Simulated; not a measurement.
Thickness series in CdSe

Start from CdSe in the zinc blende structure (space group F-43m, No. 216; a = 6.196 Å). Axes: x, y, z lie along the cube axes.

Free-standing slabs (2 atom(s) a layer) normal to [110] with 15 Å of vacuum; in-plane cell held at bulk.

Computed with PBE, scalar-relativistic without spin-orbit coupling.

Base values:

Band gap: 0.49 eV

Question: The aim is a band gap between 1.58 eV and 1.69 eV. Which of these changes reaches it?
A) 7 layers
B) 3 layers
C) 2 layers
D) 5 layers
E) 1 layer

Answer: E, 1 layer. It gives 1.63 eV; 2 layers gives 1.88 eV; 7 layers gives 1.04 eV; 3 layers gives 1.46 eV; 5 layers gives 1.21 eV. Changes not listed may reach it too

Whether these cells are dynamically stable was not tested.
